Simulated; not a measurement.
## By hand: formation energy of V_Zn in Zn (hcp, P6₃/mmc)

Subject: the formation energy of V_Zn in Zn (hcp, P6₃/mmc). Reaction: 35 Zn (hcp) → cell A.

A: a supercell of 36 sites of Zn (hcp, P6₃/mmc) with one empty Zn site amid 12 Zn; spin state with PBE: run without spin.

Method: PAW, neutral cells at 0 K with nuclei at rest, on structures from PBE. The program runs with its default PAW set. Other levels take these structures. The lattices are those relaxed with PBE, so at other levels the solids can be strained. Larger cells are relaxed from a start prepared with the learned potential CHGNet, on a coarser mesh till forces fall under 0.03 eV/Å, which some starts already meet. Space groups of crystals are read within 0.01 Å. Mesh and cell size may move defect energies by 0.1 eV or more. Cell A has symmetry P-6m2 within 0.02 Å and got no random move, so less symmetric positions, which may lie lower, weren't tried.

Total energies of the cells in eV, at zero smearing width. They compare only within one column; the weights balance every element.

```
cell        atoms  weight     PBE+D3(BJ)
----------  -----  ------  -------------
A: Zn:V_Zn     35      +1  -116179.32081
Zn (hcp)       36  −35/36  -119499.65647
```

PBE+D3(BJ): (-116179.32081) − 35/36 × (-119499.65647) = 0.901 eV.

What follows from the PBE+D3(BJ) value: With the reservoirs of the reaction as written, and without entropy terms or charged states, the share of sites that hold the defect in equilibrium is exp(−0.90 eV/k_BT) = 2.9×10^-5 at 1000 K. This is a formal figure only, since zinc melts well below that temperature; in the solid the share is smaller.
